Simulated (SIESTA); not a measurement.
Worked example: self-consistent single point of Sr3Mg (P1, 4 atoms in the cell) in SIESTA.

Computed with GGA PBEsol, numerical atomic orbitals DZP, PseudoDojo PBEsol standard norm-conserving potentials (rewritten from UPF to PSML) in SIESTA.

```xyz
4
Lattice="4.2078 0.0000 0.0000 -2.1039 3.6441 0.0000 0.0000 0.0000 12.3734" Properties=species:S:1:pos:R:3 pbc="T T T"
Sr     2.1082     1.2375    -0.0126
Sr     0.0001     0.0280     3.4886
Sr    -0.0614    -0.0242     8.8308
Mg     2.1609     1.1881     6.2532
```

Reference input (self-consistent single point, DFT, LDA PW92, numerical atomic orbitals DZP, PseudoDojo LDA standard norm-conserving potentials (rewritten from UPF to PSML)): XC.functional = LDA; XC.authors = PW92; potentials = PseudoDojo LDA standard; PAO.BasisSize = DZP; PAO.EnergyShift = 0.01 Ry; MeshCutoff = 300 Ry; kgrid.MonkhorstPack = 5 5 2; OccupationFunction = FD; ElectronicTemperature = 136 meV; MaxSCFIterations = 150; SCF.Mixer.Method = Broyden; SCF.Mixer.Weight = 0.1. This run's input differs from it in these lines:

```diff
@@ -1,2 +1,2 @@
-# files in the folder: Sr.psml Mg.psml (PseudoDojo LDA standard)
+# files in the folder: Sr.psml Mg.psml (PseudoDojo PBEsol standard)
 SystemName  Sr3Mg
@@ -24,4 +24,4 @@
 
-XC.functional                LDA
-XC.authors                   PW92
+XC.functional                GGA
+XC.authors                   PBEsol
 PAO.BasisSize                DZP
```

Output (repeated stretches shortened):

```
        iscf     Eharris(eV)        E_KS(eV)     FreeEng(eV)     dDmax    Ef(eV) dHmax(eV)
   scf:    1    -4393.089977    -4399.951348    -4400.130512  0.537601 -2.795641  2.928145
   scf:    2    -4400.056678    -4400.005955    -4400.185932  0.048965 -2.810183  2.831262
   scf:    3    -4400.227705    -4400.121628    -4400.302045  0.112620 -2.852471  1.733179
   scf:    4    -4400.189483    -4400.160416    -4400.339939  0.106788 -2.896475  0.279231
   scf:    5    -4400.165792    -4400.163708    -4400.342467  0.018342 -2.898676  0.059378
   scf:    6    -4400.163968    -4400.163892    -4400.342622  0.003585 -2.898375  0.041283
   scf:    7    -4400.163758    -4400.163840    -4400.342655  0.002288 -2.898841  0.018244
   scf:    8    -4400.163527    -4400.163699    -4400.342685  0.001525 -2.898819  0.005496
   scf:    9    -4400.163734    -4400.163717    -4400.342686  0.000367 -2.898889  0.000761
   scf:   10    -4400.163715    -4400.163716    -4400.342686  0.000017 -2.898909  0.000659
SCF Convergence by DM+H criterion
max |DM_out - DM_in|         :     0.0000167313
max |H_out - H_in|      (eV) :     0.0006592341
SCF cycle converged after 10 iterations

Using DM_out to compute the final energy and forces

siesta: E_KS(eV) =            -4400.1637

siesta: E_KS - E_eggbox =     -4400.1637

siesta: Atomic forces (eV/Ang):
     1   -0.017034   -0.009448   -0.035085
     2    0.038328   -0.035016    0.088391
     3    0.113779    0.001783    0.289685
     4   -0.146552    0.034087   -0.307944
   Tot   -0.011479   -0.008593    0.035048
   Max    0.307944
   Res    0.137372    sqrt( Sum f_i^2 / 3N )
   Max    0.307944    constrained

Stress tensor Voigt[x,y,z,yz,xz,xy] (kbar):      -27.85      -27.22      -26.32       -0.15       -0.85        2.65
(Free)E + p*V (eV/cell)    -4397.1298
   [... lines left out ...]
siesta: FreeEng =     -4400.342686
   [... lines left out ...]
siesta:    -0.017385    0.001652   -0.000534
siesta:     0.001652   -0.016990   -0.000097
siesta:    -0.000534   -0.000097   -0.016427

siesta: Cell volume =        189.730139 Ang**3

siesta: Pressure (static):
siesta:                Solid            Molecule  Units
siesta:           0.00018443          0.00017555  Ry/Bohr**3
siesta:           0.01693385          0.01611832  eV/Ang**3
siesta:          27.13102162         25.82438951  kBar
```

The run converged in 10 iterations. Against the reference run the pressure goes from 2.00 to 2.71 GPa and the largest force goes from 0.355 to 0.343 eV/Å. The change in force is not resolved: the forces of this run should sum to zero but leave 0.035 eV/Å along z, which is more than that change.

The starting cell comes from a database of computed structures (which also holds hypothetical and non-ambient phases and stackings), without a prior relaxation at this level. Its atoms were displaced at random from the sites of space group no. 187. Values carry the incompleteness of an atom-centred basis.
